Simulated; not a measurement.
## The (0001) surface of hcp Ru in its 1x1 cell, outermost plane spacing 2.15 Å in the ideal cut

All values below come from PBE (plane waves to 420 eV, PAW).

Slab: 8 atoms, 15.0 Å thick at the start; k 16x16x1, smearing 0.1 eV, dipole-corrected; all atoms relaxed; start symmetry kept, larger cells not searched; no spin, no spin-orbit, no U.

```yaml
surface energy (mean of both faces): 2.64 J/m²
surface_energy_before_relaxation: 2.72 J/m²
work_function_of_the_top_face: 4.98 eV
energy_released_by_relaxation: 0.064 eV
cost: about 70 core-seconds (a rough figure)
```
